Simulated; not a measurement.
GaAs, response to strain

The reference is GaAs in the zinc blende structure (space group F-43m, No. 216; a = 5.659 Å). Axes: x, y, z lie along the cube axes.

Strains are applied to the cell and any free atomic positions relax; under biaxial strain the out-of-plane vector relaxes too.

All numbers come from PBEsol (plane waves to 420 eV, PAW, scalar-relativistic without spin-orbit coupling).

```tsv
biaxial strain, plane normal [001], relaxed out of plane (%)	band gap (eV)
-3	0.54
-2.5	0.52
-2	0.50
-1.5	0.48
-1	?
-0.5	0.44
0	0.42
```

Problem. Fit E_g = E₀ + Dε (ε in %) to the rows shown and predict the withheld row.

Solution. Least squares on the printed values gives E₀ = 0.42 eV, D = -40.0 meV per % of strain (largest residual 0.00 eV); this predicts 0.46 eV, and the run gives 0.46 eV, in agreement.

Stability against distortions was not tested.

The program is a first-principles code.
